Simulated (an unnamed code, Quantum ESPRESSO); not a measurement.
## Y (P-1, 2 atoms in the cell) computed with different codes at matched settings

Self-consistent single point.

```
Y
1.0
    3.64257     0.00000     0.00000
   -1.82129     3.15456     0.00000
    0.00000     0.00000     5.87916
Y
2
Direct
  0.33335   0.66609   0.25207
  0.66665   0.33391   0.74793
```
Moments meant for the start (each program seeds them in its own way; μB, in the order of the atoms Y Y): 1.0 1.0.

Shared settings, as the unnamed code writes them: kpoints.mp_grid.grid = 7 7 4; scf.occupations.method = gaussian; scf.occupations.width = 0.0073 Ry. Potentials and cutoffs stand in the table.

```json
[
 {"code": "unnamed code", "model": "PBE, default PAW files", "pressure (GPa)": "-1.02", "largest force (eV/Å)": "0.063", "cutoff": "30.9 Ry"},
 {"code": "Quantum ESPRESSO", "model": "PBE, GBRV 1.5 ultrasoft (PBE) pseudopotentials", "pressure (GPa)": "-1.10", "largest force (eV/Å)": "0.063", "cutoff": "40 Ry"}
]
```

On the unnamed code's run: the starting moments vanished: the run ended non-magnetic. The program warned that a starting moment was not kept.

The spread over the programs that give each value: pressure within 0.08 GPa; largest force within 0.000 eV/Å.

The unnamed code's pressure is given at a fixed set of plane waves, as the other plane-wave codes print theirs.

On the base mesh (6 6 3) the same programs gave: the unnamed code pressure -1.39 GPa; Quantum ESPRESSO pressure -1.47 GPa.

The values differ from the base mesh's, so the mesh still matters here: the table compares the programs at equal settings.

The starting cell comes from a database of computed structures (which also holds hypothetical and non-ambient phases and stackings), without a prior relaxation at this level. Its atoms were displaced at random from the sites of space group no. 194.

Left out of this page: Elk (not drawn, or without a comparable value).

Keys are those of the unnamed code.
